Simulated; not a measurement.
Formation energy of the localised charge states of B_Si+V_O in metastable alpha cristobalite (start: the Si site; O 1.62 Å away; 96-site cell, 2×2×2 shifted sampling) against the Fermi level, O-rich (Δμ(O) = 0.00 eV, Δμ(Si) = -8.35 eV, Δμ(B) = -5.92 eV, bounded by B2O3 (P3_121); only phases computed here count, gases as isolated molecules at 0 K). Calculation: PBE, PAW (plane waves to 420 eV).

Charges with a result: +1, 0. Others weren't obtained, and one of them could lie lower, also by skipping a charge.

Cell and caveats: 96-site cell; 2×2×2 shifted k-points; host gap 5.51 eV; charged states image-corrected; finite-size errors of tenths of an eV; flagged in the runs: a host whose relaxation on this sampling wasn't shown to rest, a strain field that reaches the edge of the cell.

```tsv
E_F − E_VBM (eV)	q = +1	q = 0
0.00	1.91	4.21
0.69	2.60	4.21
1.38	3.28	4.21
2.07	3.97	4.21
2.76	4.66	4.21
3.45	5.35	4.21
4.13	6.04	4.21
4.82	6.73	4.21
5.51	7.42	4.21
```

Crossings of the lowest lines: (+1/0) at 2.30 eV.
